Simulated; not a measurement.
We look at the formation energy of AgC8 (P-6m2) from the elements. Reaction: Ag (fcc) + 8 C (graphite) → AgC8 (P-6m2). The sign is products less reactants. The value is per atom of the solid.

AgC8 (P-6m2), 9 atoms in the cell; this is a structure built by hand that this text hasn't matched to a measured one, k-point mesh 8×8×8 on the run's own vectors.
```
AgC8
1.0
   -5.32172     0.00000     0.00000
    0.00000     2.47080     4.27955
    0.00000     2.47080    -4.27955
C Ag
8 1
Direct
  0.00000   0.01683   0.98317
  0.00000   0.18334   0.81666
  0.00000   0.51588   0.98127
  0.00000   0.68382   0.81666
  0.00000   0.01873   0.48412
  0.00000   0.18334   0.31618
  0.00000   0.51588   0.48412
  0.00000   0.68350   0.31650
  0.50000   0.68351   0.31649
```

Ag (fcc, Fm-3m), 1 atom in the cell, k-point mesh 26×26×26 on the run's own vectors. Conventional cell: a = 4.0728 Å, b = 4.0728 Å, c = 4.0728 Å, α = 90.00°, β = 90.00°, γ = 90.00°.

C (graphite, P6₃/mmc), 4 atoms in the cell, k-point mesh 18×18×6 on the run's own vectors. Conventional cell: a = 2.465 Å, b = 2.465 Å, c = 6.742 Å, α = 90.00°, β = 90.00°, γ = 120.00°.

Plane-wave PAW calculations with the program, its default PAW set, cutoff 420 eV, 500 eV for r2SCAN. The structures are at rest with PBE+D3(BJ); other levels are single points on them. Neutral cells; Fermi-Dirac smearing of at most 0.10 eV in the solids, energies taken to zero width. The lattices are those relaxed with PBE+D3(BJ), so at other levels the solids can be strained, which adds to the spread. A dispersion term (D3(BJ), or D4 for r2SCAN) was computed beside these levels and is taken off wherever the name lacks it. Static lattices, no vibrational contributions. The structures are the rest points that the relaxations reached, not proven lowest.

### Question
What value does r2SCAN give?

### Answer
0.27 eV/atom, for Ag (fcc) + 8 C (graphite) → AgC8 (P-6m2).

### Question
How does the value move with the functional?

### Answer
```
Functional  value (eV/atom)  less r2SCAN
----------  ---------------  -----------
PBE                    0.25        -0.02
```

The levels shown span 0.02 eV/atom, from PBE (0.25) to r2SCAN (0.27).
